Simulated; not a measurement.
Start of a relaxation of fluorite-type CoSi2 (0 0 1) on zinc-blende ZnS (0 0 1) (film strained to the substrate, started from cuts of the bulks and a machine-learned relaxation; slabs S6Zn5 and Co4Si8, which can lie off the formulas), prepared with a machine-learned potential:

```yaml
crystal:
  lattice:
    - [3.84919, 0.00000, 0.00515]
    - [0.00000, 3.84919, 0.00820]
    - [0.03704, 1.66444, 26.66125]
  atoms:
    - { symbol: S, position: [0.01677, 0.39327, 0.13202] }
    - { symbol: S, position: [0.52425, 0.92120, 0.03109] }
    - { symbol: S, position: [0.00946, 0.31283, 0.33652] }
    - { symbol: S, position: [0.51119, 0.86017, 0.23425] }
    - { symbol: S, position: [0.01254, 0.06641, 0.53672] }
    - { symbol: S, position: [0.50921, 0.75120, 0.43911] }
    - { symbol: Zn, position: [0.01289, 0.87509, 0.18278] }
    - { symbol: Zn, position: [0.51911, 0.40223, 0.07847] }
    - { symbol: Zn, position: [0.01005, 0.78739, 0.38738] }
    - { symbol: Zn, position: [0.50969, 0.34031, 0.28513] }
    - { symbol: Zn, position: [0.50758, 0.23044, 0.49216] }
    - { symbol: Co, position: [0.57304, 0.80810, 0.76782] }
    - { symbol: Co, position: [0.07408, 0.36751, 0.66727] }
    - { symbol: Co, position: [0.56627, 0.74349, 0.96045] }
    - { symbol: Co, position: [0.07081, 0.26010, 0.86492] }
    - { symbol: Si, position: [0.07510, 0.83504, 0.72119] }
    - { symbol: Si, position: [0.57493, 0.33715, 0.71961] }
    - { symbol: Si, position: [0.57251, 0.50151, 0.62638] }
    - { symbol: Si, position: [0.06967, 0.91274, 0.61949] }
    - { symbol: Si, position: [0.06754, 0.74077, 0.91818] }
    - { symbol: Si, position: [0.56954, 0.25853, 0.91786] }
    - { symbol: Si, position: [0.57217, 0.28294, 0.81875] }
    - { symbol: Si, position: [0.07159, 0.77978, 0.81878] }
```

Method: PBE (plane waves to 420 eV, PAW). Spin–orbit coupling is left out; the runs are not spin-polarised. Its k-point mesh 8×8×1, Fermi–Dirac width 0.05 eV.

Held fixed: cell quantities a, b, gamma; free forces relaxed under 0.04 eV/Å.

**Question.** What does it relax into, and how much energy is released?

**Answer.** The energy falls by 0.706 eV, and the end has space group P1.

```yaml
crystal:
  lattice:
    - [3.84920, 0.00006, 0.00042]
    - [-0.00006, 3.84811, 0.09184]
    - [0.00399, 2.24285, 26.86791]
  atoms:
    - { symbol: S, position: [0.03997, 0.36508, 0.13437] }
    - { symbol: S, position: [0.53939, 0.94522, 0.03358] }
    - { symbol: S, position: [0.03987, 0.21308, 0.33744] }
    - { symbol: S, position: [0.53996, 0.78957, 0.23594] }
    - { symbol: S, position: [0.03172, 0.98261, 0.53804] }
    - { symbol: S, position: [0.53993, 0.64484, 0.43896] }
    - { symbol: Zn, position: [0.04012, 0.82730, 0.18499] }
    - { symbol: Zn, position: [0.53983, 0.41286, 0.08305] }
    - { symbol: Zn, position: [0.03994, 0.67459, 0.38806] }
    - { symbol: Zn, position: [0.53996, 0.25192, 0.28652] }
    - { symbol: Zn, position: [0.52835, 0.11678, 0.49037] }
    - { symbol: Co, position: [0.53935, 0.88409, 0.76782] }
    - { symbol: Co, position: [0.04432, 0.45908, 0.66784] }
    - { symbol: Co, position: [0.53771, 0.78283, 0.96189] }
    - { symbol: Co, position: [0.03593, 0.31106, 0.86589] }
    - { symbol: Si, position: [0.03764, 0.92097, 0.71848] }
    - { symbol: Si, position: [0.54538, 0.42125, 0.71859] }
    - { symbol: Si, position: [0.55394, 0.49167, 0.62423] }
    - { symbol: Si, position: [0.13698, 0.99822, 0.61731] }
    - { symbol: Si, position: [0.03753, 0.77603, 0.91480] }
    - { symbol: Si, position: [0.53609, 0.30354, 0.91427] }
    - { symbol: Si, position: [0.53629, 0.34688, 0.81690] }
    - { symbol: Si, position: [0.03982, 0.84874, 0.81699] }
```
